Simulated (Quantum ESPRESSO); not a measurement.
Quantum ESPRESSO is run on I (P1, 4 atoms in the cell), and the run fails. The aim is a self-consistent single point with DFT, PBE, plane waves, GBRV 1.5 ultrasoft (PBE) pseudopotentials.

Cell that was meant: a = 4.3531 Å, b = 4.3531 Å, c = 9.7900 Å, α = 90.00°, β = 90.00°, γ = 113.24°.

Part of the input:

```fortran
 occupations = 'smearing',
 smearing = 'fd',
 degauss = 0.00147,
&electrons
 conv_thr = 1.0e-11,
/
ATOMIC_SPECIES
```

Output, abridged:

```
     This program is part of the open-source Quantum ESPRESSO suite
     for quantum simulation of materials; please cite

 %%%%%%%%%%%%%%%%%%%%%%%%%%%%%%%%%%%%%%%%%%%%%%%%%%%%%%%%%%%%%%%%%%%%%%%%%%%%%%
     Error in routine  read_namelists (1):
      bad line in namelist &system: "&electrons" (error could be in the previous line)
 %%%%%%%%%%%%%%%%%%%%%%%%%%%%%%%%%%%%%%%%%%%%%%%%%%%%%%%%%%%%%%%%%%%%%%%%%%%%%%

     stopping ...
```

Question: Read the log: what does the program object to, and what is the fix?

Answer: The fault is a namelist without its closing slash. The reader runs on into the next namelist. To fix it, close the namelist. The program stopped before any SCF iteration.

An input that runs soundly differs in these lines (not the only fix; some lines may just follow from the change or write a value another way):
```diff
+/
```

With that input, the run converged in 12 iterations: free energy E − TS -3572.5612 eV; top of the valence band (on the code's own zero) 2.94 eV; gap on the k-point mesh 0.87 eV; pressure 1.47 GPa; largest force (vector length) 2.063 eV/Å (DFT, PBE, plane waves, GBRV 1.5 ultrasoft (PBE) pseudopotentials).

On the sound input: the starting cell has typed, rounded lattice constants, without a prior relaxation at this level. Its atoms were displaced at random from the sites of space group no. 64. Spin-orbit coupling is off. Forces in this geometry exceed 1 eV/Å.
